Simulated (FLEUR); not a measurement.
**Several settings converged on InP (R3m, 2 atoms in the cell)**

```
CELL_PARAMETERS angstrom
      0.00000     2.92619     2.92619
      2.92619     0.00000     2.92619
      2.92619     2.92619     0.00000
ATOMIC_POSITIONS crystal
  In 0.00493 0.00493 0.00493
  P  0.25000 0.25000 0.25000
```

Base method: LDA (Vosko-Wilk-Nusair), all-electron FLAPW (FLEUR), scalar-relativistic valence run with FLEUR.

Base settings: Kmax = 4.7 1/bohr; GmaxXC = 18.8 1/bohr; xcFunctional = vwn; jspins = 1; l_soc = F; mode = hist; fermiSmearingEnergy = 0.00073499 Htr; mesh (inpgen div1-3) = 3 3 3; inpgen gamma flag = false; Gmax = 18.8 1/bohr.

**The k-point mesh**

Moved along: kpt_gamma.

The second cell is the first with its lattice scaled by 0.98.

Only quantities that move along the ladder and can be compared are tabulated.

| kpt_div | free energy less the last step's (meV/atom) | energy of the compressed cell less the first (meV/atom) | largest difference of a force vector from the last step's (eV/Å) | gap on the mesh (eV) |
|---|---|---|---|---|
| 2 2 2 | 966.95 | 52.29 | 0.034 | 0.290 |
| 3 3 3 | 217.12 | 21.32 | 0.014 | 0.396 |
| 4 4 4 | 61.93 | 14.84 | 0.006 | 0.431 |
| 5 5 5 | 20.49 | 13.21 | 0.002 | 0.443 |
| 6 6 6 | 7.60 | 12.85 | 0.001 | 0.448 |
| 8 8 8 | 1.33 | 12.84 | 0.000 | 0.452 |
| 10 10 10 | 0.28 | 12.90 | 0.000 | 0.452 |
| 13 13 13 | 0.00 | 12.94 | 0.000 | 0.453 |

Coarsest kpt_div that holds the free energy within 1 meV/atom of the last step, with all finer ones: 10 10 10; the step before is off by 1.3 meV/atom.

Coarsest kpt_div that holds the energy of the compressed cell less the first within 0.5 meV/atom of the last step, with all finer ones: 5 5 5; the step before is off by 1.9 meV/atom.

The energy difference between the two cells stays within 1 meV/atom of the last step's from 5 5 5 on, the total only from 10 10 10 on: much of the error is common to both cells and cancels.

**Shifted k-point meshes**

Only quantities that move along the ladder and can be compared are tabulated.

| kpt_div | free energy less the last step's (meV/atom) | largest difference of a force vector from the last step's (eV/Å) |
|---|---|---|
| 2 2 2 | 49.42 | 0.655 |
| 4 4 4 | 0.42 | 0.030 |
| 6 6 6 | 0.07 | 0.001 |
| 8 8 8 | 0.04 | 0.002 |
| 14 14 14 | 0.00 | 0.000 |

Coarsest kpt_div that holds the forces within 0.01 eV/Å of the last step, with all finer ones: 6 6 6; the step before is off by 0.030 eV/Å.

Coarsest kpt_div that holds the free energy within 2 meV/atom of the last step, with all finer ones: 4 4 4; the step before is off by 49 meV/atom.

**The width of Fermi-Dirac smearing**

The mesh stays at the base's, so the ladder's end is converged at best in this setting alone.

Only quantities that move along the ladder and can be compared are tabulated; the gap is left out on so coarse a mesh.

```tsv
fermiSmearingEnergy	free energy less the last step's (meV/atom)	largest difference of a force vector from the last step's (eV/Å)
0.0367493 Htr	-563.01	0.083
0.0183747 Htr	-90.65	0.037
0.00734986 Htr	-6.44	0.005
0.00367493 Htr	0.00	0.000
```

Widest fermiSmearingEnergy that holds the forces within 0.01 eV/Å of the last step, with all finer ones: 0.00734986 Htr; the step before is off by 0.037 eV/Å.

Widest fermiSmearingEnergy that holds the free energy within 5 meV/atom: not settled: the last two steps still differ by 6.4 meV/atom, over half the tolerance, so the ladder does not show it.

On the base run: the starting cell has typed, rounded lattice constants, without a prior relaxation at this level. Its lattice was rescaled by up to half a per cent. One atom was moved a little off its site on purpose. Values depend on the basis (sphere radii, cutoffs, local orbitals), which need not be converged.
